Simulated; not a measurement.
Start of a relaxation of fcc Al (1 1 0) on alpha cristobalite (1 0 0) (film strained to the substrate, faces as cut), prepared with a machine-learned potential:

```yaml
crystal:
  lattice:
    - [7.09880, 0.00000, -0.03469]
    - [0.00000, 5.08305, -0.01143]
    - [2.82126, 1.63151, 27.52267]
  atoms:
    - { symbol: Si, position: [0.65951, 0.72170, 0.16217] }
    - { symbol: Si, position: [0.20586, 0.17856, 0.04870] }
    - { symbol: Si, position: [0.42077, 0.22819, 0.14178] }
    - { symbol: Si, position: [0.93884, 0.67838, 0.07115] }
    - { symbol: O, position: [0.84953, 0.65126, 0.12761] }
    - { symbol: O, position: [0.49013, 0.51979, 0.15373] }
    - { symbol: O, position: [0.36891, 0.23535, 0.08539] }
    - { symbol: O, position: [0.59188, 0.02014, 0.14860] }
    - { symbol: O, position: [0.11352, 0.88981, 0.06783] }
    - { symbol: O, position: [0.77637, 0.76196, 0.03673] }
    - { symbol: O, position: [0.03274, 0.39289, 0.05785] }
    - { symbol: O, position: [0.23382, 0.14880, 0.17833] }
    - { symbol: Si, position: [0.59500, 0.66753, 0.34539] }
    - { symbol: Si, position: [0.13680, 0.12610, 0.23423] }
    - { symbol: Si, position: [0.35083, 0.17441, 0.32636] }
    - { symbol: Si, position: [0.87816, 0.62043, 0.25311] }
    - { symbol: O, position: [0.78349, 0.61415, 0.30902] }
    - { symbol: O, position: [0.42529, 0.46328, 0.33835] }
    - { symbol: O, position: [0.29877, 0.17966, 0.27039] }
    - { symbol: O, position: [0.51841, 0.96443, 0.33512] }
    - { symbol: O, position: [0.05213, 0.83021, 0.24514] }
    - { symbol: O, position: [0.71252, 0.69673, 0.21788] }
    - { symbol: O, position: [0.96273, 0.33256, 0.24076] }
    - { symbol: O, position: [0.15809, 0.10154, 0.36157] }
    - { symbol: Si, position: [0.52683, 0.63035, 0.52869] }
    - { symbol: Si, position: [0.06651, 0.06682, 0.41754] }
    - { symbol: Si, position: [0.29119, 0.13100, 0.50721] }
    - { symbol: Si, position: [0.81229, 0.56157, 0.43750] }
    - { symbol: O, position: [0.72086, 0.56567, 0.49401] }
    - { symbol: O, position: [0.35810, 0.43435, 0.51414] }
    - { symbol: O, position: [0.23308, 0.12371, 0.45191] }
    - { symbol: O, position: [0.47461, 0.93657, 0.51211] }
    - { symbol: O, position: [0.98903, 0.76731, 0.42909] }
    - { symbol: O, position: [0.65135, 0.63694, 0.40111] }
    - { symbol: O, position: [0.89083, 0.26746, 0.42770] }
    - { symbol: O, position: [0.11547, 0.03868, 0.54566] }
    - { symbol: Al, position: [0.73509, 0.78330, 0.65921] }
    - { symbol: Al, position: [0.06222, 0.43629, 0.65477] }
    - { symbol: Al, position: [0.38847, 0.11293, 0.65743] }
    - { symbol: Al, position: [0.73734, 0.29339, 0.61304] }
    - { symbol: Al, position: [0.08115, 0.94742, 0.60911] }
    - { symbol: Al, position: [0.41696, 0.63142, 0.61831] }
    - { symbol: Al, position: [0.35762, 0.08473, 0.76071] }
    - { symbol: Al, position: [0.69099, 0.75068, 0.76288] }
    - { symbol: Al, position: [0.02209, 0.41116, 0.75755] }
    - { symbol: Al, position: [0.37620, 0.59578, 0.71788] }
    - { symbol: Al, position: [0.70490, 0.26280, 0.71365] }
    - { symbol: Al, position: [0.04239, 0.92235, 0.71457] }
    - { symbol: Al, position: [0.99144, 0.38347, 0.85771] }
    - { symbol: Al, position: [0.32710, 0.07020, 0.86353] }
    - { symbol: Al, position: [0.66491, 0.71847, 0.86826] }
    - { symbol: Al, position: [0.00818, 0.89594, 0.81506] }
    - { symbol: Al, position: [0.34598, 0.57909, 0.82036] }
    - { symbol: Al, position: [0.67351, 0.22817, 0.81588] }
    - { symbol: Al, position: [0.68779, 0.74252, 0.97862] }
    - { symbol: Al, position: [0.97290, 0.34125, 0.95568] }
    - { symbol: Al, position: [0.30639, 0.04873, 0.96498] }
    - { symbol: Al, position: [0.64800, 0.19888, 0.91821] }
    - { symbol: Al, position: [0.00401, 0.85523, 0.91559] }
    - { symbol: Al, position: [0.33590, 0.56017, 0.92531] }
```

Level of theory: PBE (plane waves to 420 eV, PAW). Scalar-relativistic, without spin–orbit coupling; the runs are not spin-polarised. Its k-point mesh 4×5×1, Fermi–Dirac width 0.05 eV.

Held fixed: cell quantities a, b, gamma; free forces relaxed under 0.04 eV/Å.

### Question
What does it relax into, and how much energy is released?

### Answer
The energy falls by 1.320 eV, and the end has space group P1.

```yaml
crystal:
  lattice:
    - [7.09852, -0.00030, -0.07184]
    - [-0.00045, 5.08256, -0.07119]
    - [2.67722, 1.30762, 27.56122]
  atoms:
    - { symbol: Si, position: [0.62884, 0.63872, 0.15825] }
    - { symbol: Si, position: [0.17519, 0.14395, 0.04865] }
    - { symbol: Si, position: [0.37492, 0.14433, 0.14489] }
    - { symbol: Si, position: [0.89021, 0.65707, 0.06518] }
    - { symbol: O, position: [0.80654, 0.56094, 0.11926] }
    - { symbol: O, position: [0.48049, 0.39570, 0.16488] }
    - { symbol: O, position: [0.29777, 0.23265, 0.09275] }
    - { symbol: O, position: [0.52368, 0.90086, 0.13837] }
    - { symbol: O, position: [0.03733, 0.89884, 0.06980] }
    - { symbol: O, position: [0.72292, 0.72740, 0.03152] }
    - { symbol: O, position: [0.01857, 0.40735, 0.03763] }
    - { symbol: O, position: [0.19373, 0.06314, 0.18198] }
    - { symbol: Si, position: [0.55224, 0.64372, 0.34492] }
    - { symbol: Si, position: [0.09862, 0.08797, 0.23730] }
    - { symbol: Si, position: [0.31195, 0.15117, 0.32781] }
    - { symbol: Si, position: [0.84181, 0.59167, 0.25215] }
    - { symbol: O, position: [0.72278, 0.56785, 0.30466] }
    - { symbol: O, position: [0.37619, 0.44320, 0.34174] }
    - { symbol: O, position: [0.26397, 0.16424, 0.27129] }
    - { symbol: O, position: [0.48314, 0.94370, 0.33436] }
    - { symbol: O, position: [0.01150, 0.80264, 0.25498] }
    - { symbol: O, position: [0.70643, 0.69140, 0.21042] }
    - { symbol: O, position: [0.93070, 0.30623, 0.23837] }
    - { symbol: O, position: [0.12019, 0.06775, 0.36077] }
    - { symbol: Si, position: [0.50349, 0.64115, 0.52199] }
    - { symbol: Si, position: [0.02735, 0.03950, 0.41654] }
    - { symbol: Si, position: [0.27647, 0.13140, 0.50383] }
    - { symbol: Si, position: [0.78255, 0.53613, 0.43510] }
    - { symbol: O, position: [0.70131, 0.54783, 0.49198] }
    - { symbol: O, position: [0.33607, 0.43929, 0.50854] }
    - { symbol: O, position: [0.18381, 0.11423, 0.45265] }
    - { symbol: O, position: [0.46377, 0.94188, 0.50119] }
    - { symbol: O, position: [0.96229, 0.73475, 0.42592] }
    - { symbol: O, position: [0.62160, 0.62195, 0.39915] }
    - { symbol: O, position: [0.84701, 0.23601, 0.42352] }
    - { symbol: O, position: [0.13160, 0.03582, 0.54943] }
    - { symbol: Al, position: [0.79097, 0.81332, 0.66249] }
    - { symbol: Al, position: [0.12889, 0.49281, 0.65965] }
    - { symbol: Al, position: [0.44790, 0.13573, 0.65972] }
    - { symbol: Al, position: [0.80205, 0.32051, 0.62280] }
    - { symbol: Al, position: [0.12785, 0.99689, 0.61190] }
    - { symbol: Al, position: [0.48706, 0.64252, 0.61253] }
    - { symbol: Al, position: [0.41921, 0.12702, 0.76405] }
    - { symbol: Al, position: [0.75143, 0.79489, 0.76589] }
    - { symbol: Al, position: [0.08754, 0.46433, 0.76434] }
    - { symbol: Al, position: [0.43786, 0.63369, 0.71565] }
    - { symbol: Al, position: [0.76966, 0.30175, 0.71941] }
    - { symbol: Al, position: [0.10286, 0.97350, 0.71592] }
    - { symbol: Al, position: [0.05127, 0.44483, 0.86477] }
    - { symbol: Al, position: [0.38259, 0.10833, 0.86649] }
    - { symbol: Al, position: [0.71721, 0.77933, 0.86759] }
    - { symbol: Al, position: [0.06851, 0.95366, 0.81783] }
    - { symbol: Al, position: [0.40062, 0.61790, 0.81847] }
    - { symbol: Al, position: [0.73249, 0.28496, 0.81964] }
    - { symbol: Al, position: [0.68303, 0.76500, 0.96992] }
    - { symbol: Al, position: [0.02136, 0.42312, 0.96511] }
    - { symbol: Al, position: [0.34978, 0.08649, 0.96745] }
    - { symbol: Al, position: [0.70029, 0.26933, 0.92428] }
    - { symbol: Al, position: [0.02948, 0.93330, 0.92123] }
    - { symbol: Al, position: [0.36882, 0.59697, 0.92330] }
```
